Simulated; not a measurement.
Starting structure for a constructed model of the (111) surface of fcc Pd, (√3x√3)R30° layer of Sb, one a cell, on the site that continues the host's stacking (bottom of the slab: a bare face, its two planes held).

```xyz
19
Lattice="4.1829 2.4150 0.0000 -4.1829 2.4150 0.0000 0.0000 0.0000 30.0000" Properties=species:S:1:pos:R:3 pbc="T T T"
Pd    -2.7886     1.6100     8.1018
Pd     0.0000     1.6100     8.1018
Pd     2.7886     1.6100     8.1018
Pd    -1.3943     0.8050    10.3786
Pd     1.3943     0.8050    10.3786
Pd     0.0000     3.2200    10.3786
Pd     0.0000     0.0000    12.6555
Pd    -1.3943     2.4150    12.6555
Pd     1.3943     2.4150    12.6555
Pd    -2.7886     1.6100    14.9324
Pd     0.0000     1.6100    14.9324
Pd     2.7886     1.6100    14.9324
Pd    -1.3943     0.8050    17.2093
Pd     1.3943     0.8050    17.2093
Pd     0.0000     3.2200    17.2093
Pd     0.0000     0.0000    19.4862
Pd    -1.3943     2.4150    19.4862
Pd     1.3943     2.4150    19.4862
Sb    -2.7886     1.6100    21.8982
```

Computed with PBE (plane waves to 420 eV, PAW).

Set-up: 19 atoms, 13.8 Å thick at the start; mesh 9x9x1; 0.1 eV smearing; dipole correction on; 6 atoms held, the rest relaxed; symmetry of the start imposed; no spin, no spin-orbit, no U. Held atoms (counted from 1): 1, 2, 3, 4, 5, 6.

Question: Which atoms move most when this structure relaxes, how far, and what energy is gained?

Answer: the energy falls by 0.85 eV. It is one candidate, not shown to be the stable structure of the face. Moves over a fifth of the largest (Å, atoms counted from 1):

```json
[
 {"atom": "Sb19", "Δx": "0.00", "Δy": "0.00", "Δz": "-0.41"}
]
```

Path of the relaxation:

```tsv
step	E − E_final (eV)	largest force component (eV/Å)
1	0.845	2.945
2	0.212	1.891
3	0.024	0.501
4	0.003	0.106
5	0.000	0.014
6	0.000	0.014
```
